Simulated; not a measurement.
Take MgS in the rock salt structure (space group Fm-3m, No. 225; a = 5.1820 Å) as the base.

Now apply this change: a fraction x = 0.5 of the S sites is given to O, ordered in a cell of 8 atoms (starting symmetry Pmmn) and fully relaxed.

Levels (PAW): PBEsol (420 eV, no spin-orbit coupling); r2SCAN (500 eV, no SOC); HSE06 (420 eV, without spin-orbit coupling).

At the geometry relaxed with PBEsol, these levels gave the following band gaps, in shuffled order: (a) 1.64 eV, (b) 2.86 eV, (c) 2.47 eV.

**Question.** Match each gap to its level.

**Answer.** (a) PBEsol; (b) HSE06; (c) r2SCAN.

Single points use the geometry relaxed with PBEsol. The hybrid gap comes from the SCF mesh plus the semilocal run's edge points and a few special points and is an upper bound. These are small ordered cells, not random alloys; other orderings at the same x differ. Stability against distortions was not tested.
